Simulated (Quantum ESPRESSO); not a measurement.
Quantum ESPRESSO run on Al (Fm-3m, 1 atom in the cell): self-consistent single point.

Computed with LDA (PZ), PSlibrary PAW (LDA, 3 valence electrons) pseudopotentials (plane waves; Quantum ESPRESSO).

```
CELL_PARAMETERS angstrom
     -2.06187     0.00000     2.06187
      0.00000     2.06187     2.06187
     -2.06187     2.06187     0.00000
ATOMIC_POSITIONS crystal
  Al 0.00000 0.00000 0.00000
```

Reference input (self-consistent single point, DFT, PBE, plane waves, PSlibrary PAW (PBE, 3 valence electrons) pseudopotentials): ecutwfc = 35 Ry; ecutrho = 210 Ry; occupations = smearing; smearing = gauss; degauss = 0.0036749 Ry; potentials = {Al: Al.pbe-n-kjpaw_psl.1.0.0.UPF}; K_POINTS = automatic 11 11 11 0 0 0; conv_thr = 1e-11 Ry. This run's input differs from it in these lines:

```diff
@@ -23,3 +23,3 @@
 ATOMIC_SPECIES
-Al    26.9815  Al.pbe-n-kjpaw_psl.1.0.0.UPF
+Al    26.9815  Al.pz-n-kjpaw_psl.1.0.0.UPF
 ATOMIC_POSITIONS {crystal}
```

Output, abridged:

```
     Self-consistent Calculation

     iteration #  1     ecut=    35.00 Ry     beta= 0.70

     Threshold (ethr) on eigenvalues was too large:
     Diagonalizing with lowered threshold

     total energy              =     -37.60625982 Ry
     estimated scf accuracy    <       0.00525022 Ry

     iteration #  2     ecut=    35.00 Ry     beta= 0.70

     total energy              =     -37.60623802 Ry
     estimated scf accuracy    <       0.00032736 Ry

     iteration #  3     ecut=    35.00 Ry     beta= 0.70

     total energy              =     -37.60624995 Ry
     estimated scf accuracy    <       0.00000058 Ry

     iteration #  4     ecut=    35.00 Ry     beta= 0.70
     c_bands:  1 eigenvalues not converged

     total energy              =     -37.60625121 Ry
     estimated scf accuracy    <       0.00000002 Ry

     iteration #  5     ecut=    35.00 Ry     beta= 0.70

     total energy              =     -37.60625121 Ry
     estimated scf accuracy    <          1.0E-10 Ry

     iteration #  6     ecut=    35.00 Ry     beta= 0.70
     End of self-consistent calculation

     the Fermi energy is     7.1039 ev

!    total energy              =     -37.60625121 Ry
     estimated scf accuracy    <          9.3E-13 Ry
     smearing contrib. (-TS)   =      -0.00011018 Ry
     internal energy E=F+TS    =     -37.60614103 Ry

     convergence has been achieved in   6 iterations

     Forces acting on atoms (cartesian axes, Ry/au):

     atom    1 type  1   force =     0.00000000    0.00000000    0.00000000

     Total force =     0.000000     Total SCF correction =     0.000000

          total   stress  (Ry/bohr**3)                   (kbar)     P=      -69.55
  -0.00047282   0.00000000  -0.00000000          -69.55        0.00       -0.00
   0.00000000  -0.00047282   0.00000000            0.00      -69.55        0.00
   0.00000000  -0.00000000  -0.00047282            0.00       -0.00      -69.55

   JOB DONE.
```

The run converged in 6 iterations. Against the reference run the pressure goes from -4.21 to -6.96 GPa. The full log also holds: “c_bands:  1 eigenvalues not converged”.

The starting cell comes from a database of computed structures (which also holds hypothetical and non-ambient phases and stackings), without a prior relaxation at this level. Its lattice was rescaled by a random factor within 2.5 % of one. With a pressure of about -7 GPa the cell is away from its equilibrium volume at this level.
